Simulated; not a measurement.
Hexagonal WC, treated with PBEsol (PAW).

Numerical settings: plane-wave cutoff 520 eV, 24×24×22 k mesh (along the axes of the cell as run), Fermi–Dirac smearing 0.055 eV (set by the program), no spin polarisation, scalar-relativistic PAW data made under PBE.

Computed at the level's own relaxed cell.

Hill averages of the elastic tensor: K = 408.2 GPa, G = 297.8 GPa. Volume 10.287 Å³/atom, mean atomic mass 97.925 u.

Q: Work out the density, the sound velocities of a polycrystal and the elastic Debye temperature, and Pugh's ratio at this level.

A: ρ = 1.66054 × 97.925/10.287 = 15.807 g/cm³. v_l = √[(K + 4G/3)/ρ] = 7.137 km/s and v_t = √(G/ρ) = 4.340 km/s. The mean follows from 3/v_m³ = 1/v_l³ + 2/v_t³: v_m = 4.795 km/s. Θ_D = (ħ/k_B) v_m (6π²/V)^(1/3) = 76.38 K Å s/km × 4.795 × 1.7922 Å⁻¹ = 656 K, counting all atoms of the cell. K/G = 1.37, to be set beside Pugh's rough bound of 1.75 between brittle and ductile metals.

The program is a first-principles code.
